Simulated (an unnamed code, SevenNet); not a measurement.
For YGe (Cmcm, No. 63, 4 atoms in the cell; start mp-9971), the machine-learned potential SevenNet-0 (trained on PBE and PBE+U data) gives:

- volume per atom: 23.06 Å³/atom
- formation enthalpy: -0.920 eV/atom

Task: What does PBE-D4 in the unnamed code (PAW) give for the same quantities?

Result: 
- equilibrium volume per atom: 22.29 Å³/atom (falls by 3.3 %)
- formation enthalpy: -0.948 eV/atom (moves by -0.028 eV/atom)

Changes are worked out from the printed values.

Unless a cell is named, each level is at its own relaxed cell (SevenNet-0 23.06, PBE-D4 22.29 Å³/atom).

Caveats: the relaxation could not lower the start's symmetry, so the cell can be a saddle point above a distorted one (SevenNet-0, PBE-D4). The unnamed code's density-functional and Hartree–Fock values are scalar-relativistic unless marked +SOC, with PAW data made under PBE.

A start named mp-… is a Materials Project structure, which need not be a measured phase.

The unnamed code is a first-principles code.
